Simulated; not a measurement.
Response to strain in LiCl

Consider LiCl in the rock salt structure (space group Fm-3m, No. 225; a = 5.150 Å). Axes: x, y, z lie along the cube axes.

Strains are applied to the cell and any free atomic positions relax; under biaxial strain the out-of-plane vector relaxes too; under stress the whole cell relaxes.

Method: PBE (PAW; 420 eV plane waves; without spin-orbit coupling).

```csv
case,space group,volume per atom,gap character
base,Fm-3m (No. 225),17.08 Å³,direct at Γ
"biaxial strain −4.57 %, plane normal [110], relaxed out of plane",Immm (No. 71),[?],[?]
"biaxial strain +3.88 %, plane normal [110], relaxed out of plane",Immm (No. 71),18.10 Å³,direct at Γ
isotropic strain +5.86 %,Fm-3m (No. 225),20.26 Å³,direct at Γ
uniaxial strain ε_xx = −0.80 %,I4/mmm (No. 139),16.94 Å³,direct at Γ
uniaxial strain ε_xx = +3.76 %,I4/mmm (No. 139),17.72 Å³,direct at Γ
uniaxial strain ε_xx = +4.90 %,I4/mmm (No. 139),17.91 Å³,direct at Γ
uniaxial strain ε_zz = −2.49 %,I4/mmm (No. 139),16.65 Å³,direct at Γ
"uniaxial stress, 2 GPa tension along x",I4/mmm (No. 139),17.87 Å³,direct at Γ
"uniaxial stress, 8 GPa compression along z",I4/mmm (No. 139),[?],direct at Γ
```

Question: What belongs in the blanks?

Answer: 
- biaxial strain −4.57 %, plane normal [110], relaxed out of plane, volume per atom: 16.03 Å³
- biaxial strain −4.57 %, plane normal [110], relaxed out of plane, gap character: indirect, Γ → R
- uniaxial stress, 8 GPa compression along z, volume per atom: 16.70 Å³

A biaxial case was relaxed in a doubled cell and then solved in the primitive one. Beyond what the load breaks, stability against distortions was not tested. Labels are those of the standard path for the cell's own space group.
